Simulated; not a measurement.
Run on the (001) slab of Y2C(NO)2 (cut from a parent of space group no. 164; 7 atoms in the cell): self-consistent single point.

Method of the run: PBEsol, default PAW files made with PBE (plane waves).

The change in words: vacuum of 6 angstrom (first run: 14 Å); efield.axis: default → 3; efield.dipole_correction: default → true. Reference geometry:
```xyz
7
Lattice="3.7175 0.0000 0.0000 -1.8587 3.2194 0.0000 0.0000 0.0000 20.5129" Properties=species:S:1:pos:R:3 pbc="T T T"
Y      0.0000     2.1463     7.6090
Y      1.8587     1.0731    12.9039
C      0.0000     0.0000    10.2565
N      0.0000     0.0000    11.4891
N      0.0000     0.0000     9.0238
O      0.0000     2.1463    13.5129
O      1.8587     1.0731     7.0000
```

Reference input (self-consistent single point, DFT, PBEsol, plane waves, default PAW files made with PBE): basis.ecutwfc = 420 eV; kpoints.mp_grid.grid = 7 7 1; hamiltonian.xc = pbesol; hamiltonian.pseudopotentials = {kind: paw} (the program's default PAW files); scf.occupations.method = fermi_dirac; scf.occupations.width = 0.01 eV. This run's input differs from it in these lines:

Input:
```diff
@@ -4,11 +4,11 @@
     - [-1.858742, 3.219436, 0.000000]
-    - [0.000000, 0.000000, 20.512912]
+    - [0.000000, 0.000000, 12.512932]
   atoms:
-    - { symbol: Y, position_ang: [-0.000002, 2.146292, 7.608998] }
-    - { symbol: Y, position_ang: [1.858745, 1.073144, 12.903914] }
-    - { symbol: C, position_ang: [0.000000, 0.000000, 10.256518] }
-    - { symbol: N, position_ang: [0.000000, 0.000000, 11.489097] }
-    - { symbol: N, position_ang: [0.000000, 0.000000, 9.023815] }
-    - { symbol: O, position_ang: [-0.000002, 2.146292, 13.512922] }
-    - { symbol: O, position_ang: [1.858745, 1.073144, 6.999990] }
+    - { symbol: Y, position_ang: [-0.000002, 2.146292, 3.609005] }
+    - { symbol: Y, position_ang: [1.858745, 1.073144, 8.903927] }
+    - { symbol: C, position_ang: [0.000000, 0.000000, 6.256529] }
+    - { symbol: N, position_ang: [0.000000, 0.000000, 7.489102] }
+    - { symbol: N, position_ang: [0.000000, 0.000000, 5.023830] }
+    - { symbol: O, position_ang: [-0.000002, 2.146292, 9.512932] }
+    - { symbol: O, position_ang: [1.858745, 1.073144, 3.000000] }
 basis:
@@ -22,2 +22,5 @@
     kind: paw
+efield:
+  axis: 3
+  dipole_correction: true
 scf:
@@ -29,3 +32,2 @@
   eigenvalues: true
-  stress: true
```

Output (repeated stretches shortened):

```
SCF iter   1: F=—  HF=-9724.554618 eV  |F-HF|=—  |Δ(HF+E_count)|=         —  Δρ=8.82e-3  dr2=1.52e-1  ethr=1.77e-3  p=0.000 e·Å  D=1.03e-4 V/Å  ΔV_dip=-0.00 eV  dr2_dipole=1.79e-7  V_vac-E_F(+/−)=3.54/3.60 eV  ⟨swp⟩=6.0  Hψ=1081  notcnv=0
all-band conjugate gradients solve this SCF's bands
efield: sawtooth ramp at fractional position 0.9500 (placed from the atoms, in the widest stretch of the axis that holds none …
   [... lines left out ...]
WARN: efield: at this solve's end the planar-averaged density reaches 1.17e-2 e/Å³ inside the ramp window [0.8701, 0.1299] (bound 1e-5 e/Å³) …
SCF 1 converged in 9 iterations: F = -9724.518158 eV  dr2 = 5.61e-9
Free energy (F): -9724.518158 eV
Internal energy: -9724.518158 eV  (E = F + TS)
E sigma→0 (E₀):  -9724.518158 eV
Fermi energy:    4.434166 eV
Dipole field:    D = 0.000089 V/Å  (p = 0.000074 e·Å, saw-weighted, corrected)
Work function:   Φ+ = withheld (plateau slope 1.4e0 eV/Å)   Φ− = withheld (plateau slope 8.3e-1 eV/Å)
Levels:          The Fermi level and band energies are counted from a zero that moves with the ramp; work functions are not
Vacuum region:   at the solve's end the planar-averaged density reaches 1.17e-2 e/Å³ inside the ramp window [0.8701, 0.1299] (bound 1e-5 e/Å³)
--- Forces (eV/Å), atoms counted from 1 ---
  atom   1  Y     -0.00000000    -0.00000000     0.13852026
  atom   2  Y      0.00000000     0.00000000    -0.13841300
  atom   3  C     -0.00000000     0.00000000    -0.00937043
  atom   4  N      0.00000000    -0.00000000     0.18732707
  atom   5  N      0.00000000    -0.00000000    -0.17805302
  atom   6  O     -0.00000000    -0.00000000     0.01227223
  atom   7  O      0.00000000    -0.00000000    -0.01229818
```

The run converged in 9 iterations. Against the reference run the free energy stays essentially unchanged (within 1 meV/atom), the largest force moves little (0.182 to 0.187 eV/Å) and the gap on the mesh goes from 3.438 to 3.392 eV. With C exactly midway between the two N, the slab would have an inversion centre there, the force on C would vanish and those on the two N would be equal and opposite. Here they are -0.009, 0.187 and -0.178 eV/Å: the typed coordinates leave C very slightly off the midpoint, and the stiff C–N bonds turn even that into a visible force. The small change in the largest force lies within this asymmetry.

The starting cell comes from a database of computed structures (which also holds hypothetical and non-ambient phases and stackings), without a prior relaxation at this level. The slab is cut from that crystal, and its faces are unrelaxed. Its lattice was rescaled by up to half a per cent. Spin polarisation is off, though cut faces can carry moments; a gap of a slab can lie between surface states.
